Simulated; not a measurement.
wurtzite ZnS, (0001) cell, strained to CdS (ZnS held in this type, which need not be the stable form; held in plane at the lattice of CdS): strain +9.14 and +9.14 % in plane, -4.74 % along the normal after relaxing.

```
CELL_PARAMETERS angstrom
      4.19629     0.00000     0.00000
     -2.09815     3.63410     0.00000
      0.00000     0.00000     6.00556
ATOMIC_POSITIONS crystal
  Zn 0.33333 0.66667 0.99153
  S  0.33333 0.66667 0.38447
  Zn 0.66667 0.33333 0.49153
  S  0.66667 0.33333 0.88447
```

Values marked by level come from PBE (plane waves to 420 eV, PAW); r2SCAN (plane waves to 500 eV, PAW); PBE with spin-orbit coupling (plane waves to 420 eV, PAW); HSE06 (plane waves to 420 eV, PAW); HSE06 with spin-orbit coupling (plane waves to 420 eV, PAW). Geometries and values that name no level are of the first. Values not marked SOC have no spin–orbit coupling; PBE gaps are too small against experiment. Its k-point mesh 9×9×5, Fermi–Dirac width 0.01 eV. HSE06 ran on meshes of its own (6×6×4, 6×6×3); its edges and gaps are taken over the mesh and over extra points off it, mostly where PBE has its edges.

All levels ran on one geometry.

```tsv
level	mesh	gap (eV)	valence edge over the mean potential (eV)	conduction edge (eV)
PBE	9×9×5	1.41	1.21	2.62
r2SCAN	9×9×5	1.92	0.95	2.87
HSE06	6×6×4	2.53	0.54	3.07
PBE+SOC	9×9×5	1.40	1.22	2.62
HSE06+SOC	6×6×3	2.52	0.55	3.07
```
